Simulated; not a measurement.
An input for Sc 2H with hex-E stacking, 11 layers:

Input:
```yaml
crystal:
  lattice:
    - [3.319496962, 0.000000029, 0.0]
    - [-1.659748507, 2.874768682, 0.0]
    - [0.0, 0.0, 28.411550383]
  atoms:
    - { symbol: Sc, position: [0.0, 0.0, 0.0] }
    - { symbol: Sc, position: [0.3333333, 0.6666667, 0.0909091] }
    - { symbol: Sc, position: [0.0, 0.0, 0.1818182] }
    - { symbol: Sc, position: [0.3333333, 0.6666667, 0.2727273] }
    - { symbol: Sc, position: [0.0, 0.0, 0.3636364] }
    - { symbol: Sc, position: [0.3333333, 0.6666667, 0.4545455] }
    - { symbol: Sc, position: [0.0, 0.0, 0.5454545] }
    - { symbol: Sc, position: [0.3333333, 0.6666667, 0.6363636] }
    - { symbol: Sc, position: [0.0, 0.0, 0.7272727] }
    - { symbol: Sc, position: [0.3333333, 0.6666667, 0.8181818] }
    - { symbol: Sc, position: [0.6666667, 1.3333333, 0.9090909] }
basis:
  ecutwfc: 420
  ecutrho_ratio: 4
  xc_grid: 2
kpoints:
  mp_grid: { grid: [21, 21, 2] }
hamiltonian:
  xc: pbe
  dispersion: none
  pseudopotentials: { kind: paw }
scf:
  n_extra_bands: 23
  occupations: { method: fermi_dirac, width: 0.05 }
output:
  forces: true
  stress: true
relax:
  f_tol: 0.01
  max_steps: 60
  cell: { fix: [a, b, gamma], stress_tol: 0.03 }
```

The numbers are results of PBE (plane waves to 420 eV, PAW), not measurements. Spin–orbit coupling is left out. Its k-point mesh 21×21×2, Fermi–Dirac width 0.05 eV.

Task: Write the closing report of this run, without the band table and long remarks, to eight decimals at most.

Result: 
```
SCF converged after 6 iterations
Free energy (F): -23493.834724 eV
Harris-Foulkes:  -23493.834724 eV  (|F-HF|=1.09e-11)
Internal energy: -23493.644328 eV  (E = F + TS)
E sigma→0 (E₀):  -23493.739526 eV
Entropy (-TS):   -0.190396 eV (-17.309 meV/atom)
Fermi energy:    9.204607 eV
--- Per-component energies (eV) ---
  E_band       = -1864.763641
  E_kinetic    = 2862.271390
  E_local      = -9319.617043  (includes V_loc(G=0)·N_el)
  E_nonlocal   = 915.499524
  E_hartree    = 3184.457494
  E_xc         = -1143.919211
  E_vxc        = -1415.635413  (∫ρ·V_xc dr)
  E_paw        = -10510.131755  (= ΣΔE_a)
  E_vpaw       = -1276.197178  (= ΣTr[D̂ρ^β])
  E_aug_tail   = 0.000113  (compensation charges beyond the density's cutoff)
  E_ewald      = -9482.204841
  E_smearing   = -0.190396  (= −TS)
  E_closure    = 0.000000  (closes the sum)
  Σ components = -23493.834724   (vs F -23493.834724, Δ=0.00e0)
--- Forces (eV/Å), atoms counted from 1 ---
  atom   1  Sc    0.00000000     0.00000000    -0.00273601
  atom   2  Sc    0.00000000    0.00000000     0.00051028
  atom   3  Sc     0.00000000     0.00000000    -0.00067500
  atom   4  Sc    0.00000000    0.00000000    -0.00037405
  atom   5  Sc     0.00000000     0.00000000    -0.00048980
  atom   6  Sc    0.00000000    0.00000000     0.00048980
  atom   7  Sc     0.00000000     0.00000000     0.00037405
  atom   8  Sc    0.00000000    0.00000000     0.00067500
  atom   9  Sc     0.00000000     0.00000000    -0.00051028
  atom  10  Sc     0.00000000     0.00000000     0.00273601
  atom  11  Sc     0.00000000     0.00000000     0.00000000
  max |Σ_I F_I| component: 3.70e-17 eV/Å
--- Stress (GPa, compression-positive) ---
       -0.411728      0.000000       0.000000
       0.000000      -0.411728      0.000000
       0.000000      0.000000      -0.004060
  P = ⅓ Tr σ = -0.2758 GPa (-2.758 kbar)
--- Relaxed structure (3 steps of the walk, 3 accepted, 1 SCFs on fresh bases) ---
  F+E_penalty+E_count = -23493.83472417 eV   max|allowed force component| = 2.736e-3 eV/Å   (the final SCF, on the basis selected at the relaxed cell)
  cell:  # Å, volume = 272.7178 Å³
    - [3.31949696, 2.95111070e-8, 0.0]
    - [-1.65974851, 2.87476868, 0.0]
    - [0.0, 0.0, 28.57842350]
  atoms:
    - { symbol: Sc, position: [0.0, 0.0, 0.00174284] }
    - { symbol: Sc, position: [0.33333333, 0.66666667, 0.09308120] }
    - { symbol: Sc, position: [0.0, 0.0, 0.18311158] }
    - { symbol: Sc, position: [0.33333333, 0.66666667, 0.27357004] }
    - { symbol: Sc, position: [0.0, 0.0, 0.36393809] }
    - { symbol: Sc, position: [0.33333333, 0.66666667, 0.45424373] }
    - { symbol: Sc, position: [0.0, 0.0, 0.54461177] }
    - { symbol: Sc, position: [0.33333333, 0.66666667, 0.63507024] }
    - { symbol: Sc, position: [0.0, 0.0, 0.72510062] }
    - { symbol: Sc, position: [0.33333333, 0.66666667, 0.81643898] }
    - { symbol: Sc, position: [0.66666667, 1.33333333, 0.90909091] }
```

Cost: very roughly 6 core-minutes.
